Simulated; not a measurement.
A periodic model of hydrogenated amorphous silicon nitride (Si$_{30}$N$_{40}$H):

```xyz
71
Lattice="9.5961 -0.0034 0.2430 -0.0034 9.1214 -0.0699 0.2430 -0.0699 9.5901" Properties=species:S:1:pos:R:3 pbc="T T T"
Si     5.0715     6.5426     9.2147
Si     0.9884     5.4414     1.0337
Si     8.5279     3.7214     6.2090
Si     2.8741     6.2253     7.5246
Si     8.5867     0.7944     7.6071
Si     0.2584     4.6358     3.5769
Si     3.0600     3.8563     2.9279
Si     5.5352     5.2596     2.1879
Si     6.3473     8.2672     4.5617
Si     1.6410     5.3594     5.5399
Si     6.4249     1.8863     5.8930
Si     6.5765     8.6589     7.4558
Si     1.6968     1.1167     8.1671
Si     9.1167     7.6961     4.9465
Si     1.6878     7.3378     3.3636
Si     1.7137     8.6441     6.1130
Si     6.8582     6.3040     6.4932
Si     5.2716     1.5394     3.1267
Si     6.2305     3.8543     8.0603
Si     0.8226     4.1130     8.1418
Si     3.4974     4.0003     9.4021
Si     3.9162     1.5041     1.1655
Si     4.3497     7.9624     2.4003
Si     9.4114     1.5096     0.6307
Si     6.8703     1.5714     9.6791
Si     4.2752     6.0119     4.6406
Si     2.2012     8.1779     0.4847
Si     8.2403     4.1108     0.9795
Si     7.6086     3.1190     3.2338
Si     4.4384     1.4636     7.8339
N      4.4954     4.7688     3.4217
N      0.8256     2.5024     8.7471
N      5.3245     8.9588     3.3671
N      8.0357     2.0874     6.5644
N      1.0754     8.6131     4.4529
N      1.6376     7.0095     6.6622
N      6.3971     2.2881     4.1736
N      0.4720     4.3297     6.4697
N      2.4986     4.4278     1.3249
N      3.3730     7.1703     3.6247
N      3.0336     0.6543     7.1503
N      5.8276     6.6584     5.0583
N      5.6507     1.5942     1.4624
N      0.5801     0.4665     7.0099
N      5.0379     4.7907     9.0134
N      3.4605     7.1777     8.8812
N      7.1810     4.6746     6.8458
N      6.0431     0.1982     5.9896
N      8.1131     7.4465     6.3023
N      1.1726     0.3646     0.1122
N      3.7275     2.2583     9.2794
N      9.5810     5.0263     9.5535
N      1.8523     4.2135     4.0793
N      2.4126     4.7309     8.3038
N      6.1262     7.0565     7.9230
N      3.6497     2.2362     2.7444
N      7.9308     8.2250     3.8386
N      7.3055     3.2246     9.2539
N      5.7768     0.6311     8.6090
N      3.4138     5.4509     5.9914
N      8.3336     0.6941     9.3591
N      8.5378     2.4302     1.8303
N      8.5591     3.7837     4.5005
N      1.4059     7.1002     1.6063
N      5.3252     2.7156     7.0001
N      5.1849     6.7437     1.3802
N      9.3880     4.8588     2.2799
N      0.5255     6.2403     4.2832
N      3.4601     8.9645     1.3372
N      6.9131     4.3781     2.1515
H      8.0647     8.5389     2.8808
```

All values below come from PBE, scalar-relativistic without spin-orbit coupling (plane waves to 420 eV, PAW). The usual formal charges leave 1 electrons over, so the level spacing at the Fermi energy parts defect or band states and needn't be the band gap. In the spin-polarised cell the level spacing at the Fermi energy can part levels of unlike spin.

The cell was made by melting and quenching with the CHGNet potential and then relaxed with DFT. N atoms were pushed apart under 1.9 Å during the dynamics, to hinder bonds among them. The hot cell started wider than the set density and was brought back towards it in steps. It is the lowest in DFT energy of 2 quenches. It is a model cell: composition and starting density were chosen by hand, and all elements were melted together. No dispersion term was used. Its density started from a set value of 2.93 and ended at 2.78 g/cm³. Cooling (nominally 630 K/ps over its main leg) ran many orders faster than in experiment, which tends to leave more defects and strain. A cell of this size samples the disorder only roughly. Volume and shape were free in the relaxation. Stress components on the final sampling reach 2.4 GPa. Cycles of charging lowered its energy after that relaxation.

Cut-offs for bonds: Si-Si 2.60 Å, Si-N 2.12 Å, Si-H 1.70 Å, N-N 1.70 Å, N-H 1.22 Å, H-H 0.90 Å. Two cations that share two anions don't count as bonded, nor two that share one unless they lie closer than Si-Si 2.38 Å.

Task: Give the coordination numbers, mean bond lengths and angles.

Result: 
The mean coordination of Si by anions is 3.97 (3 with 3, 25 with 4, 2 with 5); 2 close contacts or bonds to cations besides. The mean coordination of N is 3.00 (1 with 2, 38 with 3, 1 with 4). The mean coordination of H is 1.00 (1 with 1) and the mean Si-N bond comes out as 1.761 Å (spread 0.060 Å, 119 counted). The mean Si-Si bond is 2.369 Å (spread 0.000 Å, 1 counted), the bond angle at Si is mean 109.1°, spread 14.2° and the bond angle at N is mean 116.6°, spread 16.1°.

Task: Which atoms depart from the most common coordination of their element?

Result: Si8 has 3 (N70 1.64 Å, N31 1.69 Å, N66 1.73 Å); Si10 has 5 (N38 1.81 Å, N60 1.83 Å, N53 1.87 Å, N68 1.90 Å, N36 2.00 Å); Si28 has 5 (N70 1.79 Å, N52 1.79 Å, N67 1.89 Å, N62 1.91 Å, N58 1.95 Å); N49 has 2 (Si14 1.71 Å, Si17 1.71 Å); N68 has 4 (Si6 1.77 Å, Si14 1.82 Å, Si15 1.84 Å, Si10 1.90 Å).
